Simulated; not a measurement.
Start of a relaxation of (BaSe)8/(SnTe)2 rock salt (001) superlattice on SnTe:

```xyz
20
Lattice="4.5326 0.0000 0.0000 0.0000 4.5326 0.0000 0.0000 0.0000 33.8180" Properties=species:S:1:pos:R:3 pbc="T T T"
Ba     0.0000     0.0000     0.0000
Se     2.2663     2.2663     0.0000
Ba     2.2663     2.2663     3.4260
Se     0.0000     0.0000     3.4260
Ba     0.0000     0.0000     6.8520
Se     2.2663     2.2663     6.8520
Ba     2.2663     2.2663    10.2780
Se     0.0000     0.0000    10.2780
Ba     0.0000     0.0000    13.7040
Se     2.2663     2.2663    13.7040
Ba     2.2663     2.2663    17.1300
Se     0.0000     0.0000    17.1300
Ba     0.0000     0.0000    20.5560
Se     2.2663     2.2663    20.5560
Ba     2.2663     2.2663    23.9820
Se     0.0000     0.0000    23.9820
Sn     0.0000     0.0000    27.2975
Te     2.2663     2.2663    27.2975
Sn     2.2663     2.2663    30.5025
Te     0.0000     0.0000    30.5025
```

All values below come from PBE (plane waves to 420 eV, PAW). Scalar-relativistic, without spin–orbit coupling. Its k-point mesh 7×7×1, Fermi–Dirac width 0.01 eV.

Held fixed: cell quantities a, b, angles; free forces relaxed under 0.02 eV/Å.

Problem. What does it relax into, and how much energy is released?

Solution. The energy falls by 0.108 eV, and the end has space group P4/nmm, which the start had and the run cannot lower.

```xyz
20
Lattice="4.5326 0.0000 0.0000 0.0000 4.5326 0.0000 0.0000 0.0000 33.5150" Properties=species:S:1:pos:R:3 pbc="T T T"
Ba     0.0000     0.0000     0.0846
Se     2.2663     2.2663     0.0649
Ba     2.2663     2.2663     3.4452
Se     0.0000     0.0000     3.4553
Ba     0.0000     0.0000     6.8244
Se     2.2663     2.2663     6.8205
Ba     2.2663     2.2663    10.1955
Se     0.0000     0.0000    10.1978
Ba     0.0000     0.0000    13.5716
Se     2.2663     2.2663    13.5694
Ba     2.2663     2.2663    16.9428
Se     0.0000     0.0000    16.9467
Ba     0.0000     0.0000    20.3220
Se     2.2663     2.2663    20.3119
Ba     2.2663     2.2663    23.6825
Se     0.0000     0.0000    23.7022
Sn     0.0000     0.0000    26.9741
Te     2.2663     2.2663    27.1496
Sn     2.2663     2.2663    30.3081
Te     0.0000     0.0000    30.1326
```
